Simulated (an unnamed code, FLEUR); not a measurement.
An unnamed-code input for a self-consistent single point of Tl3Ga (P1, 4 atoms in the cell) (DFT, PBEsol, plane waves, PAW files made with PBE):

Unnamed-code input:
```yaml
# Tl3Ga
crystal:
  lattice:
    - [0.00000000, 3.87739000, 3.87739000]
    - [3.87739000, 0.00000000, 3.87739000]
    - [3.87739000, 3.87739000, 0.00000000]
  atoms:
    - { symbol: Tl, position_ang: [1.93397622, 1.91957947, 1.91985476] }
    - { symbol: Tl, position_ang: [5.83988830, 5.83195903, 5.81522810] }
    - { symbol: Tl, position_ang: [3.90359340, 3.82292430, 3.88307038] }
    - { symbol: Ga, position_ang: [-0.04529179, 0.05770332, 0.01401676] }
basis:
  ecutwfc: 420.0 eV
kpoints:
  mp_grid: { grid: [5, 5, 5] }
hamiltonian:
  xc: pbesol
  pseudopotentials: { paw: { folder: ./paw }, kind: paw }
scf:
  occupations: { method: fermi_dirac, width: 0.136 eV }
output:
  forces: true
  eigenvalues: true
  stress: true
```

Task: Write the same calculation as an input for FLEUR.

Result: This is the input that was run; spellings and numerical settings could be chosen otherwise.

Input of the input generator:

```
Tl3Ga
&input film=f /
-0.0000000000 7.3272051784 7.3272051784
7.3272051784 0.0000000000 7.3272051784
7.3272051784 7.3272051784 -0.0000000000
1.0
1.0 1.0 1.0

4
81 0.2457140000 0.2494270000 0.2493560000
81 0.7488670000 0.7509120000 0.7552270000
81 0.4903300000 0.5111350000 0.4956230000
31 0.0150890000 -0.0114740000 -0.0002070000

&comp jspins=1 /
&exco xctyp='PBEs' /
&kpt div1=5 div2=5 div3=5 /
&end /
```

```xml
<?xml version="1.0" encoding="UTF-8" standalone="no"?>
<fleurInput fleurInputVersion="0.39">
   <comment>
      Tl3Ga                                                                                               
   </comment>
   <calculationSetup>
      <cutoffs Kmax="3.8" Gmax="13.3" GmaxXC="13.3" numbands="0"/>
      <scfLoop itmax="100" minDistance="0.00001" maxIterBroyd="99" imix="Anderson" alpha="0.05" precondParam="0.0" spinf="2.0"/>
      <coreElectrons ctail="T" frcor="F" kcrel="0" coretail_lmax="0"/>
      <xcFunctional name="PBEs" relativisticCorrections="F"/>
      <magnetism jspins="1"/>
      <soc l_soc="F" theta="0.0" phi="0.0" spav="F"/>
      <expertModes spex="0" secvar="F"/>
      <geometryOptimization l_f="T" forcealpha="1.0" forcemix="BFGS" epsdisp="0.00001" epsforce="0.00001"/>
      <ldaU l_linMix="F" mixParam="0.05" spinf="1.0"/>
   </calculationSetup>
   <cell>
      <bzIntegration valenceElectrons="52.0" mode="hist" fermiSmearingEnergy="0.00499791">
         <kPointListSelection listName="default-1"/>
         <!-- k-points included here -->
         <xi:include xmlns:xi="http://www.w3.org/2001/XInclude" href="kpts.xml"> </xi:include>
      </bzIntegration>
      <!-- symmetry operations included here -->
      <xi:include xmlns:xi="http://www.w3.org/2001/XInclude" href="sym.xml"> </xi:include>
      <bulkLattice scale="1.0">
         <bravaisMatrix>
            <row-1>    0.0000000000000000     7.3272051783999999     7.3272051783999999</row-1>
            <row-2>    7.3272051783999999     0.0000000000000000     7.3272051783999999</row-2>
            <row-3>    7.3272051783999999     7.3272051783999999     0.0000000000000000</row-3>
         </bravaisMatrix>
      </bulkLattice>
   </cell>
   <atomSpecies>
      <species name="Thallium (Tl)" element="Tl" atomicNumber="81">
         <mtSphere radius="2.63" gridPoints="925" logIncrement="0.015"/>
         <atomicCutoffs lmax="10" lnonsphr="8"/>
         <electronConfig flipSpins="F">
            <coreConfig>(1s1/2) (2s1/2) (2p1/2) (2p3/2) (3s1/2) (3p1/2) (3p3/2) (4s1/2) (3d3/2) (3d5/2) (4p1/2) (4p3/2) (5s1/2) (4d3/2) (4d5/2) (4f5/2) (4f7/2) (5p1/2) (5p3/2)</coreConfig>
            <valenceConfig>(6s1/2) (5d3/2) (5d5/2) (6p1/2) (6p3/2)</valenceConfig>
            <stateOccupation state="(6p1/2)" spinUp="0.1666666666667" spinDown="0.1666666666667"/>
            <stateOccupation state="(6p3/2)" spinUp="0.3333333333333" spinDown="0.3333333333333"/>
         </electronConfig>
         <energyParameters s="6" p="6" d="6" f="5"/>
         <lo type="SCLO" l="2" n="5" eDeriv="0"/>
      </species>
      <species name="Gallium (Ga)" element="Ga" atomicNumber="31">
         <mtSphere radius="2.63" gridPoints="925" logIncrement="0.014"/>
         <atomicCutoffs lmax="10" lnonsphr="8"/>
         <electronConfig flipSpins="F">
            <coreConfig>(1s1/2) (2s1/2) (2p1/2) (2p3/2) (3s1/2) (3p1/2) (3p3/2)</coreConfig>
            <valenceConfig>(4s1/2) (3d3/2) (3d5/2) (4p1/2) (4p3/2)</valenceConfig>
            <stateOccupation state="(4p1/2)" spinUp="0.1666666666667" spinDown="0.1666666666667"/>
            <stateOccupation state="(4p3/2)" spinUp="0.3333333333333" spinDown="0.3333333333333"/>
         </electronConfig>
         <energyParameters s="4" p="4" d="3" f="4"/>
         <lo type="HELO" l="2" n="4" eDeriv="0"/>
      </species>
   </atomSpecies>
   <atomGroups>
      <atomGroup species="Thallium (Tl)">
         <relPos label="                   1">.2457140000 .2494270000 .2493560000</relPos>
         <force calculate="T" relaxXYZ="TTT"/>
      </atomGroup>
      <atomGroup species="Thallium (Tl)">
         <relPos label="                   2">-.2511330000 -.2490880000 -.2447730000</relPos>
         <force calculate="T" relaxXYZ="TTT"/>
      </atomGroup>
      <atomGroup species="Thallium (Tl)">
         <relPos label="                   3">.4903300000 -.4888650000 .4956230000</relPos>
         <force calculate="T" relaxXYZ="TTT"/>
      </atomGroup>
      <atomGroup species="Gallium (Ga)">
         <relPos label="                   4">.0150890000 -.0114740000 -.0002070000</relPos>
         <force calculate="T" relaxXYZ="TTT"/>
      </atomGroup>
   </atomGroups>
   <output dos="F" band="F" slice="F">
      <checks vchk="F" cdinf="F"/>
      <bandDOS minEnergy="-.5*Htr" maxEnergy="0.5*Htr" sigma="0.015" storeEVData="T"/>
      <vacuumDOS vacdos="F" integ="F" star="F" nstars="0" locx1="0.0" locy1="0.0" locx2="0.0" locy2="0.0" nstm="0" tworkf="0.0"/>
      <unfoldingBand unfoldBand="F" supercellX="1" supercellY="1" supercellZ="1"/>
      <plotting iplot="0" polar="F">
         <plot TwoD="T" vec1="  1.0  0.0  0.0" vec2="  0.0  1.0  0.0" vec3="  0.0  0.0  1.0" zero="  0.0  0.0  0.0" file="plot"/>
      </plotting>
      <chargeDensitySlicing numkpt="0" minEigenval="0.0" maxEigenval="0.0" nnne="0" pallst="F"/>
      <specialOutput eonly="F"/>
      <magneticCircularDichroism mcd="F" energyLo="-10.0" energyUp="0.0"/>
   </output>
  <!-- We include the file relax.xml here to enable relaxations (see documentation) -->
  <xi:include xmlns:xi="http://www.w3.org/2001/XInclude" href="relax.xml"> <xi:fallback/> </xi:include>
</fleurInput>
```

Basis, cutoffs, solver keys and any potentials are the target program's own. This input uses DFT, PBEsol, all-electron FLAPW (FLEUR), scalar-relativistic valence.

The starting cell comes from a database of computed structures (which also holds hypothetical and non-ambient phases and stackings), without a prior relaxation at this level. For this run, on top of that: atoms moved at random.
